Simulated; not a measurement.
Neutral vacancies and substitutions at the top surface (O sites in the outermost plane, Hf sites in the plane below it) and in the middle of a thin slab of the 1x1 (100) surface of monoclinic HfO2 (cut with top plane 2 O), one in a 2x1 cell. Formation energies count from the elements' reference phases (gases for N, O, F, Cl, S8 for S). A negative difference means that the defect prefers the surface. The bottom plane of O is held fixed. With La in the middle, the hole that it brings sits mostly on the O atoms of that bottom face, not beside La, so this value isn't that of a neutral defect in the bulk.

Host crystal: monoclinic HfO2, with a band gap (PBE, scalar-relativistic without spin-orbit coupling).

Calculation: PBE (plane waves to 420 eV, PAW).

| defect | at the surface (eV) | in the middle (eV) | surface − middle (eV) |
|---|---|---|---|
| As on Hf | 6.95 | 8.19 | -1.25 |
| F on O | 0.43 | 1.36 | -0.93 |
| Ge on Hf | 5.72 | 6.16 | -0.45 |
| La on Hf | ___ | 3.03 | ___ |
| Nb on Hf | 2.66 | 3.23 | -0.57 |
| S on O | 2.45 | 4.95 | -2.50 |
| Si on Hf | 2.82 | 3.55 | -0.72 |
| Sn on Hf | ___ | 5.97 | ___ |
| W on Hf | ___ | 6.00 | ___ |
| O vacancy | 6.37 | 6.28 | 0.09 |

Problem. What belongs in the gaps?

Solution. 
- La on Hf, at the surface (eV): 1.32
- La on Hf, surface − middle (eV): -1.71
- Sn on Hf, at the surface (eV): 5.79
- Sn on Hf, surface − middle (eV): -0.18
- W on Hf, at the surface (eV): 5.71
- W on Hf, surface − middle (eV): -0.29
